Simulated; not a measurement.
Start of a relaxation of (InP)9/(ZnSe)1 wurtzite (10-10) superlattice on ZnSe (InP and ZnSe held in this type, which need not be the stable form):

```
CELL_PARAMETERS angstrom
      4.04775     0.00000     0.00000
      0.00000     6.64665     0.00000
      0.00000     0.00000    37.06028
ATOMIC_POSITIONS crystal
  In 0.00000 0.00000 0.00000
  P  0.00000 0.37600 0.00000
  In 0.50000 0.50000 0.03353
  P  0.50000 0.87600 0.03353
  In 0.50000 0.00000 0.10060
  P  0.50000 0.37600 0.10060
  In 0.00000 0.50000 0.13414
  P  0.00000 0.87600 0.13414
  In 0.00000 0.00000 0.20120
  P  0.00000 0.37600 0.20120
  In 0.50000 0.50000 0.23474
  P  0.50000 0.87600 0.23474
  In 0.50000 0.00000 0.30181
  P  0.50000 0.37600 0.30181
  In 0.00000 0.50000 0.33534
  P  0.00000 0.87600 0.33534
  In 0.00000 0.00000 0.40241
  P  0.00000 0.37600 0.40241
  In 0.50000 0.50000 0.43594
  P  0.50000 0.87600 0.43594
  In 0.50000 0.00000 0.50301
  P  0.50000 0.37600 0.50301
  In 0.00000 0.50000 0.53655
  P  0.00000 0.87600 0.53655
  In 0.00000 0.00000 0.60361
  P  0.00000 0.37600 0.60361
  In 0.50000 0.50000 0.63715
  P  0.50000 0.87600 0.63715
  In 0.50000 0.00000 0.70422
  P  0.50000 0.37600 0.70422
  In 0.00000 0.50000 0.73775
  P  0.00000 0.87600 0.73775
  In 0.00000 0.00000 0.80482
  P  0.00000 0.37600 0.80482
  In 0.50000 0.50000 0.83835
  P  0.50000 0.87600 0.83835
  Zn 0.50000 0.00000 0.90341
  Se 0.50000 0.37600 0.90341
  Zn 0.00000 0.50000 0.93494
  Se 0.00000 0.87600 0.93494
```

The numbers are results of PBE (plane waves to 420 eV, PAW), not measurements. Spin–orbit coupling is left out. Its k-point mesh 6×4×1, Fermi–Dirac width 0.01 eV.

Held fixed: cell quantities a, b, angles; free forces relaxed under 0.02 eV/Å.

Problem. What does it relax into, and how much energy is released?

Solution. The energy falls by 0.652 eV, and the end has space group Pmn2_1, which the start had and the run cannot lower.

```
CELL_PARAMETERS angstrom
      4.04775     0.00000     0.00000
      0.00000     6.64665     0.00000
      0.00000     0.00000    37.24058
ATOMIC_POSITIONS crystal
  In 0.00000 0.00760 0.00221
  P  0.00000 0.38490 0.99676
  In 0.50000 0.49467 0.03265
  P  0.50000 0.87647 0.03565
  In 0.50000 0.99821 0.10115
  P  0.50000 0.37861 0.09841
  In 0.00000 0.49723 0.13360
  P  0.00000 0.87789 0.13615
  In 0.00000 0.99764 0.20161
  P  0.00000 0.37817 0.19912
  In 0.50000 0.49751 0.23428
  P  0.50000 0.87808 0.23673
  In 0.50000 0.99754 0.30221
  P  0.50000 0.37810 0.29976
  In 0.00000 0.49752 0.33491
  P  0.00000 0.87809 0.33734
  In 0.00000 0.99752 0.40282
  P  0.00000 0.37809 0.40039
  In 0.50000 0.49752 0.43553
  P  0.50000 0.87809 0.43796
  In 0.50000 0.99752 0.50344
  P  0.50000 0.37809 0.50101
  In 0.00000 0.49754 0.53615
  P  0.00000 0.87810 0.53859
  In 0.00000 0.99751 0.60408
  P  0.00000 0.37808 0.60162
  In 0.50000 0.49764 0.63674
  P  0.50000 0.87817 0.63923
  In 0.50000 0.99723 0.70475
  P  0.50000 0.37789 0.70220
  In 0.00000 0.49821 0.73720
  P  0.00000 0.87861 0.73994
  In 0.00000 0.99467 0.80570
  P  0.00000 0.37647 0.80270
  In 0.50000 0.50760 0.83614
  P  0.50000 0.88490 0.84159
  Zn 0.50000 0.99535 0.90138
  Se 0.50000 0.37082 0.90416
  Zn 0.00000 0.49535 0.93697
  Se 0.00000 0.87082 0.93419
```
